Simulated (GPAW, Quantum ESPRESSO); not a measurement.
A GPAW input for a self-consistent single point of CsGeBr₃ (P1, 5 atoms in the cell) (DFT PBEsol, plane waves, GPAW PAW datasets PBEsol (made by gpaw-setup)):

```python
from ase import Atoms
from ase.units import GPa
from gpaw import GPAW

atoms = Atoms(['Cs', 'Ge', 'Br', 'Br', 'Br'],
              cell=[[5.422663, 0.000000, 0.000000],
                    [0.000000, 5.422663, 0.000000],
                    [0.000000, 0.000000, 5.422663]],
              scaled_positions=[[0.001770, 0.003347, -0.001134],
                                [0.503757, 0.480096, 0.510866],
                                [0.513059, 0.521485, -0.002052],
                                [0.004502, 0.510311, 0.491965],
                                [0.476913, -0.015238, 0.500355]],
              pbc=True)

calc = GPAW(mode={'name': 'pw', 'ecut': 550},
            xc='PBEsol',
            kpts=(3, 3, 3),
            occupations={'name': 'fermi-dirac', 'width': 0.01},
            nbands=-4,
            convergence={'density': 1e-05, 'bands': -2},
            symmetry={'symmorphic': False, 'tolerance': 0.0005},
            maxiter=150)

atoms.calc = calc

energy = atoms.get_potential_energy()
print('Energy (eV):', round(energy, 6))
forces = atoms.get_forces()
print('Forces (eV/Ang):')
print(forces.round(5))
stress = atoms.get_stress()
print('Stress (GPa, Voigt):', (stress / GPa).round(4))
```

Task: Write the same calculation as an input for Quantum ESPRESSO.

Result: This is the input that was run; spellings and numerical settings could be chosen otherwise.

```fortran
&CONTROL
   calculation = 'scf'
   prefix = 'scf'
   outdir = './out'
   pseudo_dir = './'
   tprnfor = .true.
   tstress = .true.
/
&SYSTEM
   ibrav = 0
   nat = 5
   ntyp = 3
   ecutwfc = 80
   occupations = 'smearing'
   smearing = 'fd'
   degauss = 0.000734986
/
&ELECTRONS
   conv_thr = 1.0e-11
/
ATOMIC_SPECIES
Cs   132.9055  Cs.upf
Ge    72.6300  Ge.upf
Br    79.9040  Br.upf
CELL_PARAMETERS {angstrom}
   5.42266300     0.00000000     0.00000000
   0.00000000     5.42266300     0.00000000
   0.00000000     0.00000000     5.42266300
ATOMIC_POSITIONS {crystal}
Cs    0.00177000    0.00334700   -0.00113400
Ge    0.50375700    0.48009600    0.51086600
Br    0.51305900    0.52148500   -0.00205200
Br    0.00450200    0.51031100    0.49196500
Br    0.47691300   -0.01523800    0.50035500
K_POINTS {automatic}
3 3 3  0 0 0
```

Basis settings and potentials, where a program has them, do not carry over. This input uses DFT, PBEsol, plane waves, PseudoDojo standard norm-conserving (PBESOL) pseudopotentials.

The starting cell comes from a database of computed structures (which also holds hypothetical and non-ambient phases and stackings), without a prior relaxation at this level. Its atoms were displaced at random from the sites of space group no. 221. For this run, on top of that: lattice scaled by 0.98.
